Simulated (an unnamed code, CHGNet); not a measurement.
## BaZrO3 (cubic perovskite), {110} plane, cut in the gap of 1.49 Å between BaOZr and OO layers, slip along <001>

One fault in a tilted periodic cell of 12 layers (17.935 Å high, held); atoms relax along the normal alone, which with the held height raises the peaks somewhat. Slip vector 4.227 Å long. Levels: PBE (unnamed code, plane waves, PAW) and the machine-learned potential CHGNet 0.3.0.

No spin-orbit coupling.

```csv
fraction of slip,CHGNet γ (mJ/m²),PBE γ (mJ/m²)
0.000,0,0
0.083,186,(withheld)
0.167,691,837
0.250,1380,(withheld)
0.333,2040,2350
0.417,2490,2800
0.500,2640,2950
0.583,2490,2800
0.667,2040,2350
0.750,1380,(withheld)
0.833,691,837
0.917,186,(withheld)
```

Q: Some entries are withheld; supply them.

A: 
- 0.083, PBE γ (mJ/m²): 225
- 0.250, PBE γ (mJ/m²): 1640
- 0.750, PBE γ (mJ/m²): 1640
- 0.917, PBE γ (mJ/m²): 225

At the PBE peak CHGNet gives 90 % of the PBE energy.
